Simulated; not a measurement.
MgSe: energy against strain

MgSe (rock salt, Fm-3m, 20.230 Å³/atom at rest) under an equal strain ε in the (001) plane with the normal axis free, as in a coherent film. PBEsol in a plane-wave DFT program (PAW, default set), 420 eV, 10×10×10 Γ-centred mesh, Fermi-Dirac smearing 0.05 eV; ions are relaxed within the symmetry of each cell.

Here s stands for strain and y for E less E0.

| strain (%) | E less E0 (meV/atom) |
|---|---|
| -1.50 | 4.30 |
| -1.00 | 1.88 |
| -0.50 | 0.46 |
| 0.00 | 0.00 |
| 0.50 | 0.44 |
| 1.00 | 1.72 |
| 1.50 | 3.80 |
| 3.00 | ? |

**Question.** Fit y against s with a parabola, and predict the withheld value at s = 3.00.

**Answer.** Least squares gives y = 0.000 - 0.1314·s + 1.8000·s². Residuals (row less fit): 0.053, -0.051, -0.056, 0.000, 0.056, 0.051, -0.053; standard error 0.065 (degrees of freedom: 4). Twice the quadratic coefficient over the volume, 2 × 1.8000 meV × 10⁴ × 0.1602 / 20.230 Å³, is twice the biaxial elastic modulus of this plane = 285 ± 5 GPa. At the withheld row, y = 0.000 - 0.1314 × 3.0 + 1.8000 × 3.0² = 15.806 meV/atom. The calculation gives 14.35 meV/atom, 1.456 meV/atom below the prediction (10.1 % of the range of y with the withheld value included). The row lies outside the fitted rows, so this is an extrapolation. From the scatter of the fitted rows alone, a prediction at this place has a standard error of 0.250 meV/atom, so the miss is 5.8 times that.

One order more, fitted to all 13 runs of the series, follows each within 0.02, so the miss is the next term of a smooth law. Rows are the converged runs of the series near zero and its far end; series whose fitted rows scatter by over a few per cent of the range, as at a crossing or softening among them, aren't shown in this form. Most that stay on the fit to the last digits aren't either.
